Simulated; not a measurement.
CdS: strain tensor (xx, yy, zz, yz, xz, xy) = (−0.37, −1.97, −0.45, −1.13, −0.26, −0.95) %

Base system: CdS in the wurtzite structure (space group P6_3mc, No. 186; a = 4.197 Å, c = 6.829 Å). Axes: x lies along a and z along c of the hexagonal cell.

One thing is altered: strain tensor (xx, yy, zz, yz, xz, xy) = (−0.37, −1.97, −0.45, −1.13, −0.26, −0.95) %; the atoms relax in the strained cell.

Calculations: unnamed code, PBE, PAW, cutoff 420 eV, no SOC. Γ-centred 9×9×5 mesh, Fermi–Dirac width 0.05 eV.

```tsv
quantity	base	changed	shift
volume per atom	26.04 Å³	25.31 Å³	-0.73 Å³
space group	P6_3mc (No. 186)	P1 (No. 1)	–
shortest interatomic distance	4.848 bohr	4.798 bohr	-0.050 bohr
energy relative to the base (free energy F)	0 meV/atom	+5.0 meV/atom	+5.0 meV/atom
pressure (mean of the normal stresses, compression positive)	0.00 GPa	1.57 GPa	+1.57 GPa
band gap	1.11 eV	1.11 eV	0.00 eV
gap character	direct at Γ	direct at Γ	–
electron mass	0.12 mₑ along c, 0.13 mₑ across (at Γ)	0.12 mₑ along z, 0.13 mₑ across (at Γ)	–
valence-band top at Γ (three highest levels, from the VBM)	0.00, 0.00, -0.04 eV	0.00, -0.09, -0.13 eV	–
largest internal atomic displacement	–	0.035 Å	–
stress (xx, yy, zz, yz, xz, xy; compression positive)	–	(1.43, 1.93, 1.35, 0.31, 0.06, 0.31) GPa	–
```

Effective masses come from finite differences of ±0.01 Å⁻¹. Stability against distortions was not tested. Labels are those of the standard path for the cell's own space group.
